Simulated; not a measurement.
We consider cubic perovskite RbZnF₃, described by LDA (plane waves, PAW).

Settings: plane-wave cutoff 520 eV, 8×8×8 k mesh, Fermi–Dirac smearing 0.01 eV, scalar-relativistic PAW data made under PBE.

Cell (measured lattice):

```cif
data_F3RbZn
_chemical_formula_sum 'Rb1 Zn1 F3'
_space_group_name_H-M_alt 'P 1'
_space_group_IT_number 1
_cell_length_a 4.12200
_cell_length_b 4.12200
_cell_length_c 4.12200
_cell_angle_alpha 90.000
_cell_angle_beta 90.000
_cell_angle_gamma 90.000
loop_
_space_group_symop_operation_xyz
  'x, y, z'
loop_
_atom_site_label
_atom_site_type_symbol
_atom_site_fract_x
_atom_site_fract_y
_atom_site_fract_z
_atom_site_occupancy
Rb1 Rb 0.00000 0.00000 0.00000 1
Zn1 Zn 0.50000 0.50000 0.50000 1
F1 F 0.50000 0.00000 0.50000 1
F2 F 0.00000 0.50000 0.50000 1
F3 F 0.50000 0.50000 0.00000 1
```

Question: What does this level give for the band gap and smallest direct gap on the k points sampled?

Answer: 
- band gap = 3.61 eV
- smallest direct gap on the k points sampled = 4.95 eV

Note: cell and atoms aren't relaxed at this level (pressure -5.6 GPa).

Spin–orbit coupling is not included.

Static lattice: no zero-point or thermal effects.
